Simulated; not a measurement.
TlCl, response to strain

Base system: TlCl in the CsCl type structure (space group Pm-3m, No. 221).

```
CELL_PARAMETERS angstrom
      3.90007     0.00000     0.00000
      0.00000     3.90007     0.00000
      0.00000     0.00000     3.90007
ATOMIC_POSITIONS crystal
  Tl 0.00000 0.00000 0.00000
  Cl 0.50000 0.50000 0.50000
```

Cartesian axes are those of the cell as printed.

Strains are applied to the cell and any free atomic positions relax; under biaxial strain the out-of-plane vector relaxes too.

The values are results of PBE, no SOC, not measurements.

Notes on the quantities. energy relative to the base: free energy F; pressure: mean of the normal stresses, compression positive.

| case | electron mass | energy relative to the base | band gap | pressure |
|---|---|---|---|---|
| base | 0.18 mₑ along k, 0.31 mₑ across (at X) | 0 meV/atom | 2.20 eV | 0.00 GPa |
| biaxial strain −2.00 %, plane normal [001], relaxed out of plane | – | +3.3 meV/atom | 2.02 eV | 0.61 GPa |
| biaxial strain −1.50 %, plane normal [001], relaxed out of plane | 0.17 mₑ along k, 0.31 mₑ across (at X) | +1.9 meV/atom | 2.07 eV | 0.45 GPa |
| biaxial strain −1.00 %, plane normal [001], relaxed out of plane | 0.18 mₑ along k, 0.31 mₑ across (at X) | +0.8 meV/atom | 2.11 eV | 0.30 GPa |
| biaxial strain −0.50 %, plane normal [001], relaxed out of plane | 0.18 mₑ along k, 0.31 mₑ across (at X) | +0.2 meV/atom | 2.16 eV | 0.15 GPa |
| biaxial strain +0.50 %, plane normal [001], relaxed out of plane | 0.18 mₑ along k, 0.31 mₑ across (at X) | +0.2 meV/atom | 2.17 eV | -0.15 GPa |
| biaxial strain +1.00 %, plane normal [001], relaxed out of plane | 0.18 mₑ along k, 0.32 mₑ across (at X) | +0.8 meV/atom | 2.15 eV | -0.29 GPa |
| biaxial strain +1.50 %, plane normal [001], relaxed out of plane | 0.18 mₑ along k, 0.32 mₑ across (at X) | +1.8 meV/atom | 2.13 eV | -0.43 GPa |
| biaxial strain +2.00 %, plane normal [001], relaxed out of plane | 0.18 mₑ along k, 0.32 mₑ across (at X) | +3.2 meV/atom | 2.11 eV | -0.57 GPa |
| biaxial strain +2.50 %, plane normal [001], relaxed out of plane | 0.18 mₑ along k, 0.32 mₑ across (at X) | +5.0 meV/atom | 2.10 eV | -0.71 GPa |

Spin-orbit coupling, missing from the scalar runs, can matter with Tl. Masses are band curvatures over ±0.01 Å⁻¹ around the edge. Along k means along the line from Γ to the band edge. Stability against distortions was not tested.
